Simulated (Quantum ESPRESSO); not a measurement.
Quantum ESPRESSO 7.5, DFT, PBE, plane waves, PseudoDojo 0.5 standard norm-conserving PBE (local tails restored to the Coulomb form): MoS2 sheet, 1x1, atoms displaced, 3 atoms. Basis and mesh were picked for this test and aren't claimed converged.

| Quantity | Value |
|---|---|
| cell | 3.16, 3.16, 13.13 Å; 90, 90, 120° |
| distance to the nearest atom | 2.36 to 2.43 Å |
| task | scf |
| k mesh | 9×9×1 |
| ecutwfc | 80 Ry |
| ecutrho | 320 Ry |
| occupations | fixed |
| conv_thr | 3e-09 Ry |
| tprnfor | true |
| tstress | false |
| k-point pools (-nk) | 8 |
| diagonalization | david (default) |
| k-points computed | 41 |
| bands | 13 |
| electrons | 26 |
| G-vectors of the density | 73845 |
| FFT grid | 36×36×144 |

Settings of this run: mixing_mode = local-TF, mixing_beta = 0.2, mixing_ndim = 8; 8 ranks.

```tsv
SCF iteration	band solver's avg # of iterations (first pass)	estimated scf accuracy (Ry)
1	2.0	0.45294747
2	1.1	0.33839548
3	4.2	0.20204806
4	3.2	0.03310406
5	7.1	0.60980614
6	5.6	0.06771363
7	1.4	0.09623721
8	1.0	0.10847108
9	3.3	0.02025526
10	1.4	0.01235015
11	1.0	0.01259321
12	1.1	0.00757585
13	4.7	0.00069395
14	3.8	0.00069251
15	2.3	0.00018915
16	2.2	0.00020717
17	1.0	0.00018500
18	2.6	0.00003463
19	2.3	0.00003420
20	1.2	0.00005641
21	4.3	0.00000367
22	5.4	0.00001929
23	2.0	0.00001364
24	1.0	0.00001186
25	4.5	0.00001227
26	1.1	0.00000941
27	4.0	0.00000146
28	3.0	0.00000289
29	5.6	0.00000461
30	3.6	0.00000029
31	5.9	0.00000103
32	4.4	9.2E-09
33	5.7	0.00000002
34	7.0	0.00000019
35	5.6	0.00000001
36	2.6	2.4E-09
```

It converged after 36 SCF iterations.

Problem. Which change of one setting makes this cycle converge in far fewer steps?

Solution. Several could match; the one computed here: mixing_beta = 0.7 (18 SCF iterations) or mixing_beta = 0.4 (20 SCF iterations), all else kept. The other changes of this size gave: mixing_mode = plain (23); mixing_beta = 0.1 (35); mixing_mode = TF (63). The first change moves the result by: energy equal as printed, forces (largest component) 0.19 meV/Å. Counts are of single runs.
